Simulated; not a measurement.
## Effective masses and thermopower of AlAs under load (space group R3m)

Given:

```xyz
2
Lattice="0.0326 2.8631 2.8631 2.8631 0.0326 2.8631 2.8631 2.8631 0.0326" Properties=species:S:1:pos:R:3 pbc="T T T"
Al    -0.0044    -0.0044    -0.0044
As     4.3235     4.3235     4.3235
```

All values below come from r2SCAN with spin-orbit coupling, rigid bands (plane waves, PAW). Condition of this run: uniaxial stress along [111] of -2 GPa (compression positive) (the target of the relaxation). Geometry: cell and atoms relaxed with r2SCAN, then loaded as said.

* **band gap**: 1.68 eV
* **electron conductivity mass (300 K, dilute)**: 0.33 mₑ
* **hole conductivity mass (300 K, dilute)**: 0.52 mₑ
* **effective density of states N_c (300 K)**: 1.7e19 cm⁻³
* **effective density of states N_v (300 K)**: 1.1e19 cm⁻³
* **density-of-states mass, electrons**: 0.78 mₑ
* **density-of-states mass, holes**: 0.57 mₑ
* **Seebeck coefficient, n-type 1e19 cm⁻³, 300 K**: -266 μV/K
* **best n-type power factor at 300 K for τ = 10 fs (best axis; densities from 1e16 to 1e21 cm⁻³ tried, whether or not they can be reached)**: 8.3 μW/(cm·K²) at 1e20 cm⁻³
* **Seebeck coefficient, p-type 1e19 cm⁻³, 300 K**: 269 μV/K

Rigid bands; masses and Seebeck coefficients take one relaxation time τ for all states and one kind of carrier; polarons and phonon drag are left out.
